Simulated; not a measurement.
Take CsSnI$_{3}$ in the cubic perovskite structure (space group Pm-3m, No. 221; a = 6.271 Å) as the base. Axes: x, y, z lie along the cube axes.

All numbers come from DFT with PBE, PAW potentials and a 420 eV plane-wave cutoff, without spin-orbit coupling.

Before the change:

The band gap comes out as 0.45 eV.

It is then changed as follows: the cell is compressed by 2.40 % along z with no lateral relaxation, atoms relaxed at fixed cell.

### Question
How does this affect the band gap?

### Answer
The band gap shrinks by 0.17 eV, from 0.45 eV to 0.28 eV.

### Question
What happens to the stress?

### Answer
The stress (xx, yy, zz, yz, xz, xy; compression positive) amounts to (0.24, 0.24, 1.14, 0.00, 0.00, 0.00) GPa.

Spin-orbit coupling, missing from the scalar runs, can matter with I. The cells carry an imposed strain or load. Stability against distortions was not tested. Many cubic perovskites are stable only at high temperature; tilts and polar distortions were not tested. A zero or small gap of CsSnI3 under uniaxial strain ε_zz = −2.40 % can be the functional's error rather than a property of the material.
